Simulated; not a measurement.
BaS: response to strain

The parent structure is BaS in the rock salt structure (space group Fm-3m, No. 225; a = 6.429 Å). Axes: x, y, z lie along the cube axes.

Strains are applied to the cell and any free atomic positions relax.

Calculations: plane-wave PAW DFT at the PBE level (unnamed code 420 eV), without spin-orbit coupling.

Candidates:
(a) uniaxial strain ε_zz = +2.50 %
(b) uniaxial strain ε_zz = +1.50 %
(c) uniaxial strain ε_zz = −2.00 %
(d) uniaxial strain ε_zz = −1.00 %

Notes on the quantities. energy relative to the base: free energy F.

### Question
Order them by energy relative to the base, lowest first.

### Answer
(d) uniaxial strain ε_zz = −1.00 % (+1.0 meV/atom), (b) uniaxial strain ε_zz = +1.50 % (+2.0 meV/atom), (c) uniaxial strain ε_zz = −2.00 % (+4.0 meV/atom), (a) uniaxial strain ε_zz = +2.50 % (+5.2 meV/atom)

No phonon test of stability was made.
